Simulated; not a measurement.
The reference is CdS in the zinc blende structure (space group F-43m, No. 216; a = 5.9266 Å). Axes: x, y, z lie along the cube axes.

Computed with PBE, PAW, 420 eV (no SOC).

Free-standing slabs (2 atom(s) a layer) normal to [110] with 15 Å of vacuum; in-plane cell held at bulk.

One change was made to it. Results:

```tsv
quantity	base	after
band gap	1.04 eV	2.09 eV
gap character	–	direct at Γ
```

**Question.** Which change produced these results?
A) 1 layer
B) 3 layers
C) 2 layers
D) 4 layers
E) 6 layers

**Answer.** C, 2 layers. For comparison, the band gap in the other runs: 6 layers gives 1.48 eV; 4 layers gives 1.67 eV; 3 layers gives 1.75 eV; 1 layer gives 1.97 eV.

Stability against distortions was not tested. Labels are those of the standard path for the cell's own space group.
